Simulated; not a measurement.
Reference: GaN (P6_3mc), PBE with spin-orbit coupling, rigid bands (plane waves, PAW); axes and stresses refer to this cell.

```yaml
crystal:
  lattice:
    - [3.18259, 0.00000, 0.00000]
    - [-1.59130, 2.75620, 0.00000]
    - [0.00000, 0.00000, 5.18543]
  atoms:
    - { symbol: Ga, position: [0.33333, 0.66667, 0.99919] }
    - { symbol: Ga, position: [0.66667, 0.33333, 0.49919] }
    - { symbol: N, position: [0.33333, 0.66667, 0.37581] }
    - { symbol: N, position: [0.66667, 0.33333, 0.87581] }
```

- band gap = 1.93 eV
- hole mass along x = 1.46 mₑ
- electron conductivity mass = 0.183 mₑ

**Question.** After one change the values are band gap 2.60 eV; hole mass along x 1.29 mₑ; electron conductivity mass 0.23 mₑ. Name the change that produced these shifts.
(A) hydrostatic pressure of 8 GPa (compression positive)
(B) hydrostatic pressure of 16 GPa (compression positive)
(C) hydrostatic pressure of 24 GPa (compression positive)

**Answer.** C, hydrostatic pressure of 24 GPa (compression positive)

Masses are for dilute carriers at 300 K, harmonic means over directions unless an axis is named. Stresses and pressures are the targets of the relaxation.  The structure type is held under load, also where the real crystal would transform.
